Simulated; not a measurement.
## MgS: thickness series

The parent structure is MgS in the rock salt structure (space group Fm-3m, No. 225; a = 5.155 Å).

Free-standing slabs (2 atom(s) a layer) normal to the stacking axis with 15 Å of vacuum; in-plane cell relaxed.

Levels (PAW): PBE-D3(BJ) (420 eV, spin-orbit coupling left out); r2SCAN (500 eV, scalar-relativistic without spin-orbit coupling); HSE06 (420 eV, spin-orbit coupling left out).

Band gaps by level, all at the geometries relaxed with PBE-D3(BJ):

```tsv
case	PBE-D3(BJ)	r2SCAN	HSE06
base	2.85 eV	3.52 eV	3.87 eV
1 layer	2.65 eV	?	?
2 layers	3.42 eV	?	4.46 eV
3 layers	2.93 eV	3.60 eV	?
```

### Question
What belongs in the blanks?

### Answer

- 1 layer, r2SCAN: 3.32 eV
- 1 layer, HSE06: 3.72 eV
- 2 layers, r2SCAN: 4.04 eV
- 3 layers, HSE06: 3.97 eV

Single points use the geometry relaxed with PBE-D3(BJ). The hybrid gap comes from the SCF mesh plus the semilocal run's edge points and a few special points and is an upper bound. Stability against distortions was not tested. The base started in Pnma and relaxed to Fm-3m at this level.
